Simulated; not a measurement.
Input:

```
MnF4
1.0
   -1.86634     1.86634     4.13166
    1.86634    -1.86634     4.13166
    1.86634     1.86634    -4.13166
Mn F
1 4
Direct
  0.00000   0.00000   0.00000
  0.79035   0.79035   0.00000
  0.20965   0.20965   0.00000
  0.50000   0.00000   0.50000
  0.00000   0.50000   0.50000
```

Spin-polarised, with starting moments of sign Mn+ F0 F0 F0 F0.

Level of theory: r2SCAN, PAW, cutoff 500 eV, no spin-orbit coupling, earlier PAW set. Settings: 16×16×16 k-points, 0.05 eV Fermi–Dirac smearing.

Q: Predict the band gap and largest site moment.

A: 
```json
{
 "band_gap": "zero",
 "largest_site_moment": "2.33 μB"
}
```

Whether these cells are dynamically stable was not tested. No Hubbard U is applied and the magnetic state is the run's own (MnF4 ferromagnetic); small cells can't hold the antiferromagnetic order that many such compounds have, so gaps and moments can be off. The cell was made from SnF4 by this change: Sn → Mn; the result is a hypothetical phase, not in the database extracts checked. No dispersion term is included, though the crystal is made of layers, chains or molecules, so its spacings can come out too wide.
